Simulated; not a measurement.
CsCl-type TiOs was calculated with PBE-D3(BJ) (PAW).

Numerical settings: plane-wave cutoff 500 eV, no spin polarisation, scalar-relativistic PAW data made under PBE.

Computed at the level's own relaxed cell.

Give the computed volume per atom and lattice constant a.


volume per atom: 14.38 Å³/atom
lattice constant a: 3.064 Å

Spin–orbit coupling is not included.

Static lattice: no zero-point or thermal effects.

Cost on a shared machine: about 29 core-seconds (a rough figure).

The program is a first-principles code.
